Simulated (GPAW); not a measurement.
A self-consistent single point of CuCl (F-43m, 2 atoms in the cell) with GPAW.

Computed with PBEsol, GPAW PAW datasets PBEsol (made by gpaw-setup) (plane waves; GPAW).

```
CuCl
1.0
    0.00000     2.70500     2.70500
    2.70500     0.00000     2.70500
    2.70500     2.70500     0.00000
Cu Cl
1 1
Direct
  0.00000   0.00000   0.00000
  0.25000   0.25000   0.25000
```

Reference input (self-consistent single point, DFT PBE, plane waves, GPAW PAW datasets PBE (gpaw-data 1.0.1)): mode = pw; ecut = 850 eV; xc = PBE; kpts = 9 9 9; mesh shift (steps) = 0 0 0; occupations.name = fermi-dirac; occupations.width = 0.05 eV; nbands = -4; convergence.forces = 0.001 eV/Å; convergence.bands = -2; symmetry.symmorphic = false; symmetry.tolerance = 0.0005. This run's input differs from it in these lines:

```diff
@@ -13,3 +13,3 @@
 calc = GPAW(mode={'name': 'pw', 'ecut': 850},
-            xc='PBE',
+            xc='PBEsol',
             kpts=(9, 9, 9),
```

Its files differ too (potentials: GPAW PAW datasets PBEsol (made by gpaw-setup)).

The program printed (abridged):

```
     iter     time        total  log10-change:
                         energy   eigst   dens  force
iter:   1 --:--:--    -7.073085   +0.90
iter:   2 --:--:--    -7.117753   +0.01  -1.63
iter:   3 --:--:--    -7.267334   -0.76  -1.63
iter:   4 --:--:--    -7.019714   -1.30  -1.55
iter:   5 --:--:--    -7.001829   -1.17  -1.71
iter:   6 --:--:--    -6.983615   -2.69  -2.25
iter:   7 --:--:--    -7.044082   -1.44  -2.32
iter:   8 --:--:--    -6.977758   -1.91  -2.03
iter:   9 --:--:--    -6.977342   -3.29  -2.62
iter:  10 --:--:--    -6.976895c  -3.61  -3.03
iter:  11 --:--:--    -6.976902c  -4.26  -3.29
iter:  12 --:--:--    -6.976947c  -4.72  -3.35
iter:  13 --:--:--    -6.976921c  -5.71  -3.48
iter:  14 --:--:--    -6.976899c  -5.23  -3.80
iter:  15 --:--:--    -6.976898c  -6.41  -4.53c
iter:  16 --:--:--    -6.976898c  -7.10  -4.57c
iter:  17 --:--:--    -6.976898c  -8.15c -4.52c
iter:  18 --:--:--    -6.976898c  -8.68c -4.68c -16.42c
Converged after 18 iterations.

Dipole moment: (-3.008447, -3.008447, -3.008447) |e|*Ang

Energy contributions relative to reference atoms: (reference = -57520.584679)

Kinetic:         +0.180210
Potential:       -1.169519
External:        +0.000000
XC:              -6.095885
Entropy (-ST):   -0.000071
Local:           +0.108331
SIC:             +0.000000
--------------------------
Free energy:     -6.976934
Extrapolated:    -6.976898

Showing only first 2 kpts
 Kpt  Band  Eigenvalues  Occupancy
  0     7      4.16830    1.99235
  0     8      4.16830    1.99235
  0     9      4.60124    0.08652
  0    10     10.75921    0.00000

  1     7      4.01175    1.99966
  1     8      4.01175    1.99966
  1     9      5.36564    0.00000
  1    10     10.21254    0.00000

Fermi level: 4.44642

Gap: 0.433 eV
Transition (v -> c):
  (s=0, k=0, n=8, [0.00, 0.00, 0.00]) -> (s=0, k=0, n=9, [0.00, 0.00, 0.00])
No difference between direct/indirect transitions
Energy (eV): -6.976898

Forces in eV/Ang:
  0 Cu   -0.00000   -0.00000    0.00000
  1 Cl    0.00000   -0.00000    0.00000

Stress tensor:
     0.018608     0.000000    -0.000000
     0.000000     0.018608    -0.000000
    -0.000000    -0.000000     0.018608
Stress (GPa, Voigt): [ 2.9813  2.9813  2.9813 -0.     -0.      0.    ]
```

The run converged in 18 iterations. GPAW prints stress with tension positive. Against the reference run the pressure goes from 0.82 to -2.98 GPa and the gap on the mesh goes from 0.540 to 0.433 eV.

The starting cell has typed, rounded lattice constants, without a prior relaxation at this level.

Cost on one core of a shared machine: roughly 40 s.
